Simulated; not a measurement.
**A series of runs on TiTeAs (Immm, 6 atoms in the cell)**

```yaml
crystal:
  lattice:
    - [-1.78650, 2.62455, 6.39700]
    - [1.78650, -2.62455, 6.39700]
    - [1.78650, 2.62455, -6.39700]
  atoms:
    - { symbol: Ti, position: [0.11847, 0.61847, 0.50000] }
    - { symbol: Ti, position: [0.88153, 0.38153, 0.50000] }
    - { symbol: As, position: [0.25672, 0.00000, 0.25672] }
    - { symbol: As, position: [0.74328, 0.00000, 0.74328] }
    - { symbol: Te, position: [0.29073, 0.29073, 0.00000] }
    - { symbol: Te, position: [0.70927, 0.70927, 0.00000] }
```

Base run A: r2SCAN, default PAW files made with PBE, self-consistent single point.

Its settings: kpoints.mp_grid.grid = 5 5 5; hamiltonian.xc = r2scan; hamiltonian.pseudopotentials = {kind: paw} (the program's default PAW files); scf.occupations.method = methfessel_paxton; scf.occupations.width = 0.0073 Ry.

The starting cell comes from a database of published, mostly measured structures (it also holds non-ambient and calculated ones), without a prior relaxation at this level. Spin polarisation is off, so a magnetic state, if there is one, cannot be reached. The program's pressure includes its estimate of the finite-basis (Pulay) stress. Without a gap this mesh is coarse (it stands for a supercell whose shortest vector is 18 Å).

ΔF is the free energy per atom less that of run A. 

Run A gave: pressure (GPa) 1.13; largest force (eV/Å) 0.385; iterations 9.

Runs:
- B: scf.mixing.algorithm, scf.mixing.ndim = anderson, default
- C: scf.mixing.algorithm, scf.mixing.ndim = anderson, 3
- D: scf.mixing.algorithm, scf.mixing.ndim = broyden, default
- E: scf.mixing.algorithm, scf.mixing.ndim = broyden, 4
- F: scf.mixing.algorithm, scf.mixing.ndim = msr1, default
- G: scf.mixing.algorithm, scf.mixing.ndim = msr1, 20

Which runs reach the base run's state, and which take the fewest iterations (ties are possible)?

Runs B, C, D, E, F, G ended on the same solution as A (within 1 meV/atom). B, D and G tie for the fewest iterations, at 8; A took 9, so the choice of mixing hardly matters here.

```json
[
 {"run": "A", "ΔF (meV/atom)": "0.00", "pressure (GPa)": "1.13", "largest force (eV/Å)": "0.385", "iterations": "9"},
 {"run": "B", "ΔF (meV/atom)": "0.00", "pressure (GPa)": "1.13", "largest force (eV/Å)": "0.385", "iterations": "8"},
 {"run": "C", "ΔF (meV/atom)": "0.00", "pressure (GPa)": "1.13", "largest force (eV/Å)": "0.385", "iterations": "10"},
 {"run": "D", "ΔF (meV/atom)": "0.00", "pressure (GPa)": "1.13", "largest force (eV/Å)": "0.385", "iterations": "8"},
 {"run": "E", "ΔF (meV/atom)": "0.00", "pressure (GPa)": "1.13", "largest force (eV/Å)": "0.385", "iterations": "9"},
 {"run": "F", "ΔF (meV/atom)": "0.00", "pressure (GPa)": "1.13", "largest force (eV/Å)": "0.385", "iterations": "9"},
 {"run": "G", "ΔF (meV/atom)": "0.00", "pressure (GPa)": "1.13", "largest force (eV/Å)": "0.385", "iterations": "8"}
]
```

Keys are those of the program.
